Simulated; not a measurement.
The parent structure is ZnS in the zinc blende structure (space group F-43m, No. 216; a = 5.443 Å). Axes: x, y, z lie along the cube axes.

Calculations: PBE (PAW; 420 eV plane waves; spin-orbit coupling left out).

Strains are applied to the cell and any free atomic positions relax.

One change was made to it. Results:

The pressure (mean of the normal stresses, compression positive) shrinks by 1.942 GPa (0.01 GPa → -1.94 GPa); the energy grows by 5.3 meV/atom; the valley order (the lowest conduction-band minima on the path, energy above the VBM, named in the base's zone) goes from Γ 2.02 eV; L along ⟨111⟩ 3.26 eV; X along ⟨100⟩ 3.45 eV to Γ 1.85 eV; L along [111] 3.16 eV.

Which change produced these results?
A) uniaxial strain ε_zz = +0.50 %
B) uniaxial strain ε_zz = −3.00 %
C) uniaxial strain ε_zz = −0.50 %
D) uniaxial strain ε_zz = +3.00 %

D, uniaxial strain ε_zz = +3.00 %. For comparison, the valley order in the other runs: uniaxial strain ε_zz = +0.50 % gives Γ 1.99 eV; L along [111] 3.25 eV; X along [010] 3.45 eV; X along [001] 3.47 eV; uniaxial strain ε_zz = −3.00 % gives Γ 2.08 eV; X along [001] 3.22 eV; L along [1-11] 3.24 eV; X along [100] 3.37 eV; uniaxial strain ε_zz = −0.50 % gives Γ 2.03 eV; L along [1-11] 3.26 eV; X along [001] 3.41 eV; X along [100] 3.44 eV.

The levels and masses belong to the bands next to the band gap. Stability against distortions was not tested.
